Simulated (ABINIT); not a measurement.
**Converging the plane-wave cutoff: AgCl (I4mm, 2 atoms in the cell)**

```
CELL_PARAMETERS angstrom
      0.00000     2.76112     2.76112
      2.76112     0.00000     2.76112
      2.76112     2.76112     0.00000
ATOMIC_POSITIONS crystal
  Ag 0.00905 0.00905 0.99095
  Cl 0.50000 0.50000 0.50000
```

Computed with PBE, norm-conserving pseudopotentials (PseudoDojo nc-sr-05 PBE standard) (plane waves; ABINIT).

Base settings: pseudos = [Ag.upf, Cl.upf]; ecut = 41 Ha; occopt = 3; tsmear = 0.02 eV; ngkpt = 3 3 3; nshiftk = 1; shiftk = 0 0 0; potentials = PseudoDojo nc-sr-05 PBE standard; nband = 18; kptopt = 1.

The second cell is the first with its lattice scaled by 0.98.

The mesh stays at the base's, so the ladder's end is converged at best in this setting alone.

Only quantities that move along the ladder and can be compared are tabulated; the gap is left out on so coarse a mesh.

The count of work is k-points × plane waves × bands × iterations; it is no time. 

The starting cell has typed, rounded lattice constants, without a prior relaxation at this level. Its lattice was rescaled by up to half a per cent. One atom was moved a little off its site on purpose.

Steps (ecut): 14 Ha; 16 Ha; 18 Ha; 20 Ha; 23 Ha; 25 Ha; 29 Ha; 33 Ha; 37 Ha; 41 Ha; 45 Ha; 49 Ha; 55 Ha; 62 Ha; 72 Ha; 82 Ha; 98 Ha.

Q: What is the coarsest ecut that holds the forces within 0.02 eV/Å of the last step, with all finer ones?

A: 18 Ha, at 0.079 of the last step's count of work; the step before is off by 0.066 eV/Å.

Q: What is the coarsest ecut that holds the energy of the compressed cell less the first within 0.2 meV/atom of the last step, with all finer ones?

A: 37 Ha, at 0.23 of the last step's count of work; the step before is off by 0.39 meV/atom.

Q: What is the coarsest ecut that holds the pressure within 0.1 GPa of the last step, with all finer ones?

A: 41 Ha, at 0.27 of the last step's count of work; the step before is off by 0.74 GPa.

```tsv
ecut	free energy less the last step's (meV/atom)	energy of the compressed cell less the first (meV/atom)	pressure (GPa)	largest difference of a force vector from the last step's (eV/Å)	count of work / last
14 Ha	21943.97	-209.46	-384.86	0.010	0.054
16 Ha	13399.83	-125.77	-272.53	0.066	0.066
18 Ha	8004.95	30.83	-188.84	0.001	0.079
20 Ha	4687.73	15.57	-127.80	0.002	0.092
23 Ha	1949.07	35.03	-65.62	0.002	0.11
25 Ha	1069.80	18.77	-40.56	0.000	0.13
29 Ha	277.03	24.68	-12.21	0.000	0.16
33 Ha	53.50	35.59	-1.14	0.000	0.20
37 Ha	7.15	35.81	2.09	0.000	0.23
41 Ha	0.76	35.98	2.76	0.000	0.27
45 Ha	0.33	35.99	2.83	0.000	0.31
49 Ha	0.29	35.99	2.83	0.000	0.35
55 Ha	0.22	35.99	2.83	0.000	0.42
62 Ha	0.19	35.99	2.83	0.000	0.50
72 Ha	0.11	35.99	2.83	0.000	0.63
82 Ha	0.10	35.99	2.83	0.000	0.84
98 Ha	0.00	35.98	2.83	0.000	1.0
```

The energy difference between the two cells stays within 1 meV/atom of the last step's from 33 Ha on, the total only from 41 Ha on: much of the error is common to both cells and cancels.

At the lowest cutoff the pressure lies 388 GPa under the last step's, the usual sign of Pulay stress in an incomplete plane-wave basis.
